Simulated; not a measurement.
Band offsets of Ge less Si at a (001) junction, both in the zinc blende type on the lattice of Si, plain interfaces, from a 6/6 superlattice relaxed at PBE. Every level ran on that geometry; hybrids on coarser meshes.

Levels used, each named beside its values: PBE (plane waves to 420 eV, PAW); HSE06 (plane waves to 420 eV, PAW); HSE06 with spin-orbit coupling (plane waves to 420 eV, PAW). Geometries and values that name no level are of the first. Values not marked SOC have no spin–orbit coupling; PBE gaps are too small against experiment. Its k-point mesh 8×8×1, Fermi–Dirac width 0.01 eV. HSE06 ran on meshes of its own (5×5×4, 4×4×1, 4×4×3); its edges and gaps are taken over the mesh and over extra points off it, mostly where PBE has its edges.

```csv
level,valence offset (eV),conduction offset (eV),alignment
HSE06,+0.95,+0.21,–
HSE06+SOC,+1.03,+0.21,type II
```

### Question
Why is there no PBE row?

### Answer
PBE closes the gap, or all but closes it, in a layer or in the superlattice, so band counts don't tell its edges and its line-up can't be trusted.
